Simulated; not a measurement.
Start of a relaxation of zinc blende InP, (001) cell, strained to GaP +1.0% (held in plane at the lattice of GaP strained by +1 %):

```
CELL_PARAMETERS angstrom
      3.93283     0.00000     0.00000
      0.00000     3.93283     0.00000
      0.00000     0.00000     6.23067
ATOMIC_POSITIONS crystal
  In 0.00000 0.00000 0.00000
  P  0.50000 0.00000 0.25000
  In 0.50000 0.50000 0.50000
  P  0.00000 0.50000 0.75000
```

The numbers are results of PBE (plane waves to 420 eV, PAW), not measurements. No spin–orbit coupling. Its k-point mesh 8×8×5, Fermi–Dirac width 0.01 eV.

Held fixed: cell quantities a, b, angles; free forces relaxed under 0.01 eV/Å.

Task: What does it relax into, and how much energy is released?

Result: The energy falls by 0.018 eV, and the end has space group I-4m2, which the start had and the run cannot lower.

```
CELL_PARAMETERS angstrom
      3.93283     0.00000     0.00000
      0.00000     3.93283     0.00000
      0.00000     0.00000     6.36321
ATOMIC_POSITIONS crystal
  In 0.00000 0.00000 0.00000
  P  0.50000 0.00000 0.25000
  In 0.50000 0.50000 0.50000
  P  0.00000 0.50000 0.75000
```
